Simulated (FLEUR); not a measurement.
Worked example: self-consistent single point of Li₃Mg (Pm-3m, 4 atoms in the cell) in FLEUR.

Level of theory: FLEUR with PBEsol, all-electron FLAPW (FLEUR), scalar-relativistic valence.

```yaml
crystal:
  lattice:
    - [4.30430, 0.00000, 0.00000]
    - [0.00000, 4.30430, 0.00000]
    - [0.00000, 0.00000, 4.30430]
  atoms:
    - { symbol: Li, position: [0.50000, 0.50000, 0.00000] }
    - { symbol: Li, position: [0.00000, 0.50000, 0.50000] }
    - { symbol: Li, position: [0.50000, 0.00000, 0.50000] }
    - { symbol: Mg, position: [0.00000, 0.00000, 0.00000] }
```

Reference input (self-consistent single point, DFT, PBEsol, all-electron FLAPW (FLEUR), scalar-relativistic valence): Kmax = 3.8 1/bohr; GmaxXC = 13.3 1/bohr; xcFunctional = PBEs; jspins = 1; l_soc = F; mode = gauss; fermiSmearingEnergy = 0.00367493 Htr; mesh (inpgen div1-3) = 10 10 10; inpgen gamma flag = true; Gmax = 13.3 1/bohr; numbands = 0; maxIterBroyd = 99. This run's input differs from it in these lines:

```diff
@@ -17,3 +17,3 @@
 &exco xctyp='PBEs' /
-&kpt div1=10 div2=10 div3=10 gamma=t /
+&kpt div1=6 div2=6 div3=6 gamma=t /
 &end /
```

Output, abridged:

```
 Iteration:     1   Distance:       1.85388753 me/bohr^3
 Iteration:     2   Distance:       1.73695070 me/bohr^3
 Iteration:     3   Distance:       0.70944946 me/bohr^3
 Iteration:     4   Distance:       0.16443975 me/bohr^3
 Iteration:     5   Distance:       0.08927874 me/bohr^3
   [... 4 lines left out ...]
 Iteration:    10   Distance:       0.00023442 me/bohr^3
 Iteration:    11   Distance:       0.00002142 me/bohr^3
 Iteration:    12   Distance:       0.00002871 me/bohr^3
 Iteration:    13   Distance:       0.00000022 me/bohr^3
 Run finished successfully
 Stop message:
   Structural relaxation: Done

[file out, last iteration]
             iter=     14
[...]
          total density-effective poten   -3.3861417277E+02
          total charge density-energy d   -2.1391049873E+01
 Updated energy parameters for spin:           1
[...]
 fermi energy and band-weighting factors:
    0.184151    0.193211    0.193211

[...]
FERMIE:
          first approx. to ef    (T=0)  :   0.051069 htr   (energy of the highest occ. eigenvalue)
          number of occ. states  (T=0)  :        132
          first approx. to seigv (T=0)  : -14.602378 htr
          sum of weights of occ. states :   6.513889
          sum of semicore charge        :   0.000000 e
          fermi energy=   0.05188 har   work function=  -1.41161 ev
          number of valence electrons=  13.00000
   [... lines left out ...]
          total moment                 =     0.00000
 Direct bandgap for spin            1 :    5.9530190595744256E-003  Htr
 ---->    free energy=                      -222.2877742848 htr
   [... lines left out ...]
      extrapolation for T->0
 ---->    total electron energy=            -222.2877742848 htr
 ***** TOTAL FORCES ON ATOMS *****
 TOTAL FORCE FOR ATOM TYPE=  1  X=  4.067   Y=  4.067   Z=  0.000
                       FX_TOT= 0.000000 FY_TOT= 0.000000 FZ_TOT= 0.000000
 TOTAL FORCE FOR ATOM TYPE=  2  X=  0.000   Y=  0.000   Z=  0.000
                       FX_TOT= 0.000000 FY_TOT= 0.000000 FZ_TOT= 0.000000
 Structural relaxation: Done
```

The run converged in 13 iterations. FLEUR gives forces in its relaxation mode, with a further iteration, so its stop message speaks of a relaxation. With gauss smearing FLEUR sets the entropy term TS to zero, so the energies that the log calls free and extrapolated are both the internal energy. Against the reference run, with its denser k-mesh, this energy falls by 3.3 meV/atom.

The starting cell comes from a database of computed structures (which also holds hypothetical and non-ambient phases and stackings), without a prior relaxation at this level. Its lattice was rescaled by a random factor within 2.5 % of one. Values depend on the basis (sphere radii, cutoffs, local orbitals), which need not be converged. The log's line on a gap gives a spacing of levels on this mesh, which the program prints for metals too.

Cost on one core of a shared machine: roughly 50 s.
